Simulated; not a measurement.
wurtzite AlN, (10-10) cell, strained to ZnO -3.0% (held in plane at the lattice of ZnO strained by -3 %): strain +1.63 and +2.33 % in plane, -1.09 % along the normal after relaxing.

```yaml
crystal:
  lattice:
    - [3.18110, 0.00000, 0.00000]
    - [0.00000, 5.13499, 0.00000]
    - [0.00000, 0.00000, 5.36253]
  atoms:
    - { symbol: Al, position: [0.00000, 0.99889, 0.00067] }
    - { symbol: N, position: [0.00000, 0.37711, 0.00257] }
    - { symbol: Al, position: [0.50000, 0.49889, 0.16600] }
    - { symbol: N, position: [0.50000, 0.87711, 0.16410] }
    - { symbol: Al, position: [0.50000, 0.99889, 0.50067] }
    - { symbol: N, position: [0.50000, 0.37711, 0.50257] }
    - { symbol: Al, position: [0.00000, 0.49889, 0.66600] }
    - { symbol: N, position: [0.00000, 0.87711, 0.66410] }
```

Values marked by level come from PBE (plane waves to 420 eV, PAW); r2SCAN (plane waves to 500 eV, PAW); PBE with spin-orbit coupling (plane waves to 420 eV, PAW); HSE06 (plane waves to 420 eV, PAW); HSE06 with spin-orbit coupling (plane waves to 420 eV, PAW). Geometries and values that name no level are of the first. Values not marked SOC have no spin–orbit coupling; PBE gaps are too small against experiment. Its k-point mesh 10×6×6, Fermi–Dirac width 0.01 eV. HSE06 ran on meshes of its own (6×4×4, 5×3×3); its edges and gaps are taken over the mesh and over extra points off it, mostly where PBE has its edges.

All levels ran on one geometry.

```json
[
 {"level": "PBE", "mesh": "10×6×6", "gap (eV)": "3.82", "valence edge over the mean potential (eV)": "3.38", "conduction edge (eV)": "7.20"},
 {"level": "r2SCAN", "mesh": "10×6×6", "gap (eV)": "4.45", "valence edge over the mean potential (eV)": "3.12", "conduction edge (eV)": "7.57"},
 {"level": "HSE06", "mesh": "6×4×4", "gap (eV)": "[?]", "valence edge over the mean potential (eV)": "[?]", "conduction edge (eV)": "[?]"},
 {"level": "PBE+SOC", "mesh": "10×6×6", "gap (eV)": "3.82", "valence edge over the mean potential (eV)": "3.38", "conduction edge (eV)": "7.20"},
 {"level": "HSE06+SOC", "mesh": "5×3×3", "gap (eV)": "[?]", "valence edge over the mean potential (eV)": "[?]", "conduction edge (eV)": "[?]"}
]
```

Q: Fill in the missing entries.

A: 
- HSE06, gap (eV): 5.16
- HSE06, valence edge over the mean potential (eV): 2.46
- HSE06, conduction edge (eV): 7.62
- HSE06+SOC, gap (eV): 5.16
- HSE06+SOC, valence edge over the mean potential (eV): 2.46
- HSE06+SOC, conduction edge (eV): 7.62
